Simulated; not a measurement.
**A computed series for Si: pressure series**

The reference is Si (space group Ia-3, No. 206; a = 6.6586 Å).

Cell and atoms are relaxed at each pressure.

Level of theory: DFT with PBE, PAW potentials and a 420 eV plane-wave cutoff, no spin-orbit coupling.

```json
[
 {"pressure (GPa)": "-1", "volume per atom (Å³/atom)": "18.678"},
 {"pressure (GPa)": "0", "volume per atom (Å³/atom)": "18.452"},
 {"pressure (GPa)": "0.3", "volume per atom (Å³/atom)": "18.389"},
 {"pressure (GPa)": "0.7", "volume per atom (Å³/atom)": "?"},
 {"pressure (GPa)": "1.5", "volume per atom (Å³/atom)": "18.139"},
 {"pressure (GPa)": "3", "volume per atom (Å³/atom)": "17.851"},
 {"pressure (GPa)": "5", "volume per atom (Å³/atom)": "17.501"},
 {"pressure (GPa)": "7.5", "volume per atom (Å³/atom)": "17.108"},
 {"pressure (GPa)": "10", "volume per atom (Å³/atom)": "16.755"}
]
```

### Question
Fit the third-order Birch–Murnaghan form P(V) = (3B₀/2)[(V₀/V)^(7/3) − (V₀/V)^(5/3)]·[1 + (3/4)(B₀′ − 4)((V₀/V)^(2/3) − 1)] (squares taken in P) to the rows shown and predict the withheld row.

### Answer
Least squares on the printed values gives V₀ = 18.453 Å³/atom, B₀ = 84.4 GPa, B₀′ = 4.2; this predicts 18.303 Å³/atom, and the run gives 18.303 Å³/atom, in agreement.

Load acts through the strain it causes; cell and atoms are relaxed under it. No phonon test of stability was made. No other phases were tried under pressure. This is not the structure that Si has at room temperature and ambient pressure.
